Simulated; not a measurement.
```yaml
crystal:
  lattice:
    - [0.00000, 2.79321, 2.88039]
    - [2.79321, 0.00000, 2.88039]
    - [2.79321, 2.79321, 0.00000]
  atoms:
    - { symbol: Al, position: [0.00000, 0.00000, 0.00000] }
    - { symbol: As, position: [0.75000, 0.75000, 0.75000] }
```

Level of theory: r2SCAN with spin-orbit coupling, rigid bands (plane waves, PAW). Condition of this run: biaxial stress xx = yy = 2 GPa (compression positive) (the target of the relaxation). Cell: cell and atoms relaxed with r2SCAN, then loaded as said.

**Question.** Predict the hole conductivity mass (n e² τ/σ) at 300 K, by direction if it differs.

**Answer.** 0.47 (x), 0.47 (y), 0.66 (z) mₑ.

**Question.** What conductivity effective mass do dilute electrons have at 300 K?

**Answer.** 0.39 (x), 0.39 (y), 0.26 (z) mₑ.

**Question.** And the band gap?

**Answer.** 1.58 eV at this level; semilocal functionals usually fall short of the measured gap.

Rigid bands, one relaxation time for all states, no polarons.
